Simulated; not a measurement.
Input:

```
CELL_PARAMETERS angstrom
      4.10580    -0.10511     0.00000
     -0.10511     4.10580     0.00000
      0.00000     0.00000     4.10580
ATOMIC_POSITIONS crystal
  Sr 0.50000 0.50000 0.50000
  Hf 0.00000 0.00000 0.00000
  O  0.00000 0.50000 0.00000
  O  0.50000 0.00000 0.00000
  O  0.00000 0.00000 0.50000
```

No spin polarisation.

Calculations: PBEsol, without spin-orbit coupling. k-mesh 8×8×8 (Γ-centred); smearing 0.05 eV (Fermi–Dirac).

Task: What is the computed stress (xx, yy, zz, yz, xz, xy; compression positive)?

Result: (0.08, 0.08, 0.14, 0.00, 0.00, 4.17) GPa.

Task: What gap character does the calculation give?

Result: Indirect, T → Γ.

Task: What space group does the calculation give?

Result: Cmmm (No. 65).

Task: Predict the band gap.

Result: 3.48 eV.

With Hf present, leaving out spin-orbit coupling can change the band edges. The cells carry an imposed strain or load. Whether these cells are dynamically stable was not tested. The cell was made from SrHfO$_{3}$ in the cubic perovskite structure (space group Pm-3m, No. 221) by this change: tensor shear ε_xy = −2.56 %. Many cubic perovskites are stable only at high temperature; tilts and polar distortions were not tested.
